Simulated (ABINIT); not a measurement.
ABINIT run on a (001) slab of SrO (cut from a parent of space group no. 225; 4 atoms in the cell): self-consistent single point.

Method of the run: PBEsol, norm-conserving pseudopotentials (PseudoDojo nc-sr-04 PBEsol standard) (plane waves; ABINIT 10.0.3).

The change in words: vacuum of 5 angstrom (first run: 14 Å). Reference geometry:
```yaml
crystal:
  lattice:
    - [3.63043, 0.00000, 0.00000]
    - [-3.63043, 3.63043, 0.00000]
    - [0.00000, 0.00000, 16.56719]
  atoms:
    - { symbol: O, position: [0.00000, 0.50000, 0.57748] }
    - { symbol: O, position: [0.00000, 0.00000, 0.42252] }
    - { symbol: Sr, position: [0.00000, 0.00000, 0.57748] }
    - { symbol: Sr, position: [0.00000, 0.50000, 0.42252] }
```

Reference input (self-consistent single point, DFT, PBEsol, plane waves, norm-conserving pseudopotentials (PseudoDojo nc-sr-04 PBEsol standard)): pseudos = [O.upf, Sr.upf]; ecut = 42 Ha; ixc = -116133; occopt = 3; tsmear = 0.00183747 Ha; ngkpt = 4 4 1; nshiftk = 1; shiftk = 0 0 0; potentials = PseudoDojo nc-sr-04 PBEsol standard; nband = 22; kptopt = 1; nstep = 100. This run's input differs from it in these lines:

```diff
@@ -3,3 +3,3 @@
 pseudos "O.upf, Sr.upf"
-acell 6.8605146352 9.7022328419 31.3074460855
+acell 6.8605146352 9.7022328419 14.2999071844
 rprim
@@ -13,6 +13,6 @@
 xcart
-        -3.4302573176    3.4302573176   18.0793613505
-         0.0000000000    0.0000000000   13.2280847349
-         0.0000000000    0.0000000000   18.0793613505
-        -3.4302573176    3.4302573176   13.2280847349
+         3.4302573176    3.4302573176    9.5755896482
+         0.0000000000    0.0000000000    4.7243175361
+         0.0000000000    0.0000000000    9.5755896482
+         3.4302573176    3.4302573176    4.7243175361
 ecut 42
```

Output (repeated stretches shortened):

```
--- !BeginCycle
solver: {iscf: 7, nstep: 100, nline: 4, wfoptalg: 0, }
tolerances: {toldfe: 1.00E-09, }
...

     iter   Etot(hartree)      deltaE(h)  residm     vres2
 ETOT  1  -101.03817120306    -1.010E+02 8.073E-02 8.157E+03
 ETOT  2  -99.928951280647     1.109E+00 1.505E-02 1.363E+04
 ETOT  3  -101.50730626452    -1.578E+00 1.115E-02 1.395E+03
 ETOT  4  -101.56634124080    -5.903E-02 1.982E-03 4.524E+02
 ETOT  5  -101.57440407980    -8.063E-03 7.633E-04 1.555E+02
   [... 6 lines left out ...]
 ETOT 12  -101.57887992074    -5.593E-09 5.100E-05 1.300E-04
 ETOT 13  -101.57887992420    -3.464E-09 1.562E-05 4.897E-06
 ETOT 14  -101.57887992437    -1.681E-10 2.273E-05 9.689E-07
 ETOT 15  -101.57887992442    -5.180E-11 6.863E-06 2.730E-07
 At SCF step   15, etot is converged :
  for the second time, diff in etot=  5.180E-11 < toldfe=  1.000E-09

 Cartesian components of stress tensor (hartree/bohr^3)
  sigma(1 1)=  1.84408619E-04  sigma(3 2)=  0.00000000E+00
  sigma(2 2)=  1.84408619E-04  sigma(3 1)=  0.00000000E+00
  sigma(3 3)=  4.79351223E-05  sigma(2 1)=  3.65882882E-14

 ----iterations are completed or convergence reached----

 reduced coordinates (array xred) for    4 atoms
       1.000000000000      0.499999999997      0.669625999996
       0.000000000000     -0.000000000003      0.330373999997
       0.000000000000     -0.000000000003      0.669625999996
       1.000000000000      0.499999999997      0.330373999997
 cartesian forces (eV/Angstrom) at end:
    1      0.00000000000000    -0.00000000000000    -0.52571954526434
   [... lines left out ...]
 Fermi (or HOMO) energy (eV) =   3.88579   Average Vxc (eV)=  -8.07897
   [... lines left out ...]
total_energy        : -1.01578879924422E+02
total_energy_eV     : -2.76410189369229E+03
band_energy         : -1.04228655115536E+01
...

-Cartesian components of stress tensor (GPa)         [Pressure= -4.0871E+00 GPa]
- sigma(1 1)=  5.42548798E+00  sigma(3 2)=  0.00000000E+00
- sigma(2 2)=  5.42548797E+00  sigma(3 1)=  0.00000000E+00
- sigma(3 3)=  1.41029975E+00  sigma(2 1)=  1.07646442E-09

 Calculation completed.
```

The run converged in 15 iterations. Against the reference run the free energy rises by 27.1 meV/atom, the largest force goes from 0.630 to 0.526 eV/Å and the gap on the mesh goes from 2.458 to 1.940 eV.

The starting cell has typed, rounded lattice constants, without a prior relaxation at this level. The slab is cut from that crystal, and its faces are unrelaxed. Its lattice was rescaled by up to half a per cent. Spin polarisation is off, though cut faces can carry moments; a gap of a slab can lie between surface states.

Cost on one core of a shared machine: roughly 2 min.
